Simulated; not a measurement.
Start of a relaxation of (MgO)6/(ZnO)6 wurtzite (0001) superlattice on GaN -3.0% (MgO held in this type, which need not be the stable form):

```yaml
crystal:
  lattice:
    - [3.12160, 0.00000, 0.00000]
    - [-1.56080, 2.70338, 0.00000]
    - [0.00000, 0.00000, 32.48376]
  atoms:
    - { symbol: Mg, position: [0.33333, 0.66667, 0.00000] }
    - { symbol: O, position: [0.33333, 0.66667, 0.06165] }
    - { symbol: Mg, position: [0.66667, 0.33333, 0.08198] }
    - { symbol: O, position: [0.66667, 0.33333, 0.14362] }
    - { symbol: Mg, position: [0.33333, 0.66667, 0.16395] }
    - { symbol: O, position: [0.33333, 0.66667, 0.22560] }
    - { symbol: Mg, position: [0.66667, 0.33333, 0.24593] }
    - { symbol: O, position: [0.66667, 0.33333, 0.30758] }
    - { symbol: Mg, position: [0.33333, 0.66667, 0.32791] }
    - { symbol: O, position: [0.33333, 0.66667, 0.38955] }
    - { symbol: Mg, position: [0.66667, 0.33333, 0.40988] }
    - { symbol: O, position: [0.66667, 0.33333, 0.47153] }
    - { symbol: Zn, position: [0.33333, 0.66667, 0.49253] }
    - { symbol: O, position: [0.33333, 0.66667, 0.55622] }
    - { symbol: Zn, position: [0.66667, 0.33333, 0.57722] }
    - { symbol: O, position: [0.66667, 0.33333, 0.64091] }
    - { symbol: Zn, position: [0.33333, 0.66667, 0.66191] }
    - { symbol: O, position: [0.33333, 0.66667, 0.72560] }
    - { symbol: Zn, position: [0.66667, 0.33333, 0.74660] }
    - { symbol: O, position: [0.66667, 0.33333, 0.81029] }
    - { symbol: Zn, position: [0.33333, 0.66667, 0.83129] }
    - { symbol: O, position: [0.33333, 0.66667, 0.89498] }
    - { symbol: Zn, position: [0.66667, 0.33333, 0.91598] }
    - { symbol: O, position: [0.66667, 0.33333, 0.97967] }
```

The numbers are results of PBE (plane waves to 420 eV, PAW), not measurements. Scalar-relativistic, without spin–orbit coupling. Its k-point mesh 9×9×1, Fermi–Dirac width 0.01 eV.

Held fixed: cell quantities a, b, angles; free forces relaxed under 0.02 eV/Å.

Task: What does it relax into, and how much energy is released?

Result: The energy falls by 0.310 eV, and the end has space group P3m1, which the start had and the run cannot lower.

```yaml
crystal:
  lattice:
    - [3.12160, 0.00000, 0.00000]
    - [-1.56080, 2.70338, 0.00000]
    - [0.00000, 0.00000, 32.76999]
  atoms:
    - { symbol: Mg, position: [0.33333, 0.66667, 0.99872] }
    - { symbol: O, position: [0.33333, 0.66667, 0.05893] }
    - { symbol: Mg, position: [0.66667, 0.33333, 0.08131] }
    - { symbol: O, position: [0.66667, 0.33333, 0.14149] }
    - { symbol: Mg, position: [0.33333, 0.66667, 0.16386] }
    - { symbol: O, position: [0.33333, 0.66667, 0.22404] }
    - { symbol: Mg, position: [0.66667, 0.33333, 0.24641] }
    - { symbol: O, position: [0.66667, 0.33333, 0.30659] }
    - { symbol: Mg, position: [0.33333, 0.66667, 0.32896] }
    - { symbol: O, position: [0.33333, 0.66667, 0.38915] }
    - { symbol: Mg, position: [0.66667, 0.33333, 0.41155] }
    - { symbol: O, position: [0.66667, 0.33333, 0.47175] }
    - { symbol: Zn, position: [0.33333, 0.66667, 0.49611] }
    - { symbol: O, position: [0.33333, 0.66667, 0.55634] }
    - { symbol: Zn, position: [0.66667, 0.33333, 0.58021] }
    - { symbol: O, position: [0.66667, 0.33333, 0.64051] }
    - { symbol: Zn, position: [0.33333, 0.66667, 0.66439] }
    - { symbol: O, position: [0.33333, 0.66667, 0.72468] }
    - { symbol: Zn, position: [0.66667, 0.33333, 0.74856] }
    - { symbol: O, position: [0.66667, 0.33333, 0.80886] }
    - { symbol: Zn, position: [0.33333, 0.66667, 0.83273] }
    - { symbol: O, position: [0.33333, 0.66667, 0.89302] }
    - { symbol: Zn, position: [0.66667, 0.33333, 0.91701] }
    - { symbol: O, position: [0.66667, 0.33333, 0.97722] }
```
